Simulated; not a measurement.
**Pt, response to strain**

The parent structure is Pt in the fcc (Cu type) structure (space group Fm-3m, No. 225; relaxed with 0.1 eV smearing).

```
Pt
1.0
    0.00000     1.98603     1.98603
    1.98603     0.00000     1.98603
    1.98603     1.98603     0.00000
Pt
1
Direct
  0.00000   0.00000   0.00000
```

Cartesian axes are those of the cell as printed.

Strains are applied to the cell and any free atomic positions relax; under biaxial strain the out-of-plane vector relaxes too.

Computed with an electronic-structure code, PBE, PAW, cutoff 420 eV, no SOC.

Candidates:
(a) biaxial strain −2.00 %, plane normal [001], relaxed out of plane
(b) biaxial strain −3.00 %, plane normal [001], relaxed out of plane
(c) biaxial strain −1.50 %, plane normal [001], relaxed out of plane
(d) biaxial strain +2.00 %, plane normal [001], relaxed out of plane

Question: Order them by out-of-plane strain, highest first.

Answer: (b) biaxial strain −3.00 %, plane normal [001], relaxed out of plane (+4.23 %), (a) biaxial strain −2.00 %, plane normal [001], relaxed out of plane (+2.80 %), (c) biaxial strain −1.50 %, plane normal [001], relaxed out of plane (+2.10 %), (d) biaxial strain +2.00 %, plane normal [001], relaxed out of plane (-2.88 %)

Stability against distortions was not tested. The final runs are not spin-polarised.
